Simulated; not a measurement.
The slab is beta-cristobalite SiO2(111) with single silanols, 2x2 cell, lowest Si atoms H-capped and held; cell 10.3 x 10.3 Å at 60°; in-plane lattice constant set by hand; about 7 Å thick over its heavy atoms, 24 atoms held. The numbers are results of PBE-D3(BJ) (plane waves to 420 eV, PAW), not measurements. k mesh 1 x 1 x 1. The slab states were run without spin polarisation. Results hold for this slab, coverage and mesh. All energies are electronic energies at 0 K, without vibrations. Relaxed states are local minima reached from one prepared geometry each.

One NH3 a cell is brought to beta-cristobalite SiO2(111) with single silanols. Relaxed result near the molecule:

```csv
atom,x (Å),y (Å),z (Å)
Si(0),5.132,9.011,7.602
Si(12),7.413,4.544,7.627
O(17),6.596,9.707,7.493
O(41),8.523,5.627,7.158
O(48),4.899,8.562,9.173
H(49),4.508,9.237,9.745
O(50),7.693,4.276,9.233
H(51),7.016,3.749,9.681
O(54),10.074,8.656,9.231
H(55),9.219,8.197,9.547
N(a0),7.868,7.417,10.177
H(a1),7.862,6.412,9.976
H(a2),7.876,7.513,11.194
H(a3),6.970,7.794,9.855
```

Q: What is the adsorption energy against the free NH3 and the slab before, and how much of it is dispersion?

A: -0.77 eV (negative: bound); the D3 term gives -0.17 eV of it. Hydrogen-bond contacts: N(a0)...H(55) 1.68 Å, H(a1)...O(50) 2.27 Å (weak).

The cristobalite slab is an idealised model of a hydroxylated silica surface, not a relaxed bulk phase.
